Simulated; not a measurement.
The parent structure is AlV2C (space group P6_3/mmc, No. 194; a = 2.905 Å, c = 13.135 Å). Axes: x lies along a and z along c of the hexagonal cell.

Structures relaxed with plane-wave PAW DFT at the PBE level (unnamed code 420 eV), no spin-orbit coupling.

Base:

Simulated powder pattern, Cu Kα, λ = 1.54184 Å (kinematic, ideal powder, no thermal factors, no anomalous dispersion; the 10 strongest lines at most, above 2 %, up to 2θ = 90°):

```csv
2θ (°),I/Imax (%),hkl
13.48,28,(002)
35.69,18,(100)
36.36,5.3,(101)
41.24,19,(006)
41.39,100,(103)
55.65,17,(106)
64.11,18,(110)
75.28,14,(109)
79.13,15,(116)
79.23,12,(203)
```

Perturbation: biaxial strain +2.95 %, plane normal [001], relaxed out of plane (Cartesian); in-plane vectors clamped, the third vector and the atoms free.

After the change:

Simulated powder pattern, Cu Kα, λ = 1.54184 Å (kinematic, ideal powder, no thermal factors, no anomalous dispersion; the 10 strongest lines at most, above 2 %, up to 2θ = 90°):

| 2θ (°) | d (Å) | I/Imax (%) | hkl |
|---|---|---|---|
| 13.75 | 6.442 | 28 | (002) |
| 34.63 | 2.590 | 19 | (100) |
| 35.35 | 2.539 | 5.2 | (101) |
| 40.68 | 2.218 | 100 | (103) |
| 42.08 | 2.147 | 17 | (006) |
| 55.59 | 1.653 | 16 | (106) |
| 62.06 | 1.495 | 20 | (110) |
| 75.94 | 1.253 | 13 | (109) |
| 76.89 | 1.240 | 13 | (203) |
| 77.83 | 1.227 | 15 | (116) |

The indices refer to the base's conventional cell; one index is shown for lines that coincide.

Whether these cells are dynamically stable was not tested. Starting moments died away, wholly or in part, for the base; another magnetic solution may exist. All final runs are without spin polarisation.
